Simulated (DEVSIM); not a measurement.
System: Pt/Ta2O5/p-Si capacitor, at 500 K.

```
layer (left to right)  material  thickness (nm)  Na (cm⁻³)
---------------------  --------  --------------  ---------
1                         Ta2O5            5.40          -
2                            Si             650     7.7e17
```

Metal gate on the left, work function 5.6 eV. Fixed charge at the semiconductor interface -2.8e10 cm⁻² (in units of +e); no interface traps.

Constants are typed, rounded textbook-type inputs, not results; the design itself was drawn at random and stands for no fabricated device. Values at 300 K; Nc and Nv go as T^1.5, mobilities as T to minus their exponent, the gap by Varshni's rule with the affinity fixed.

| parameter | Ta2O5 | Si |
|---|---|---|
| gap (eV) | 4.4 | 1.124 |
| affinity (eV) | 3.3 | 4.05 |
| permittivity | 24 | 11.7 |
| Nc (cm⁻³) | - | 2.86e19 |
| Nv (cm⁻³) | - | 3.1e19 |
| Varshni α (eV/K) | - | 0.000473 |
| Varshni β (K) | - | 636 |

Model (solved in DEVSIM): 1D Poisson equation in equilibrium, Boltzmann statistics, complete ionisation; no quantum confinement or tunnelling. Metal contacts follow the ideal Schottky-Mott rule: no Fermi-level pinning, no interface dipoles.

### Question
Give the band bending (positive: bands bend down) and minority sheet density.

### Answer

```json
[
 {"Vg (V)": "0.3", "ψs (V)": "-0.177", "minority carriers (cm⁻²)": "< 1e8"},
 {"Vg (V)": "0.6", "ψs (V)": "-0.050", "minority carriers (cm⁻²)": "< 1e8"},
 {"Vg (V)": "0.9", "ψs (V)": "0.175", "minority carriers (cm⁻²)": "< 1e8"},
 {"Vg (V)": "1.2", "ψs (V)": "0.441", "minority carriers (cm⁻²)": "4.1e8"},
 {"Vg (V)": "1.5", "ψs (V)": "0.711", "minority carriers (cm⁻²)": "1.6e11"},
 {"Vg (V)": "1.8", "ψs (V)": "0.867", "minority carriers (cm⁻²)": "3.5e12"}
]
```
